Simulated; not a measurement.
# CaCl2 (P4₂/mnm, No. 136, 6 atoms in the cell; start mp-22904; a measured phase of this formula has another space group): properties by level of theory

```
level (code)         lattice parameter a (Å)  c axis length (Å)
-------------------  -----------------------  -----------------
LDA                             [?]                [?]
PBE                             [?]              4.195
PBEsol                        6.347                [?]
PBE-D3(BJ)                      [?]                [?]
PBE-D4                          [?]                [?]
```

Q: Fill in the missing entries.

A: 
- LDA, lattice parameter a (Å): 6.238
- LDA, c axis length (Å): 4.067
- PBE, lattice parameter a (Å): 6.457
- PBEsol, c axis length (Å): 4.131
- PBE-D3(BJ), lattice parameter a (Å): 6.360
- PBE-D3(BJ), c axis length (Å): 4.158
- PBE-D4, lattice parameter a (Å): 6.366
- PBE-D4, c axis length (Å): 4.163

Caveats: the relaxation could not lower the start's symmetry, so the cell can be a saddle point above a distorted one (LDA, PBE, PBEsol, PBE-D3(BJ), PBE-D4). The program's density-functional and Hartree–Fock values are scalar-relativistic unless marked +SOC, with PAW data made under PBE.

The computed numbers hold no vibrational or temperature effects.

A start named mp-… is a Materials Project structure, which need not be a measured phase.
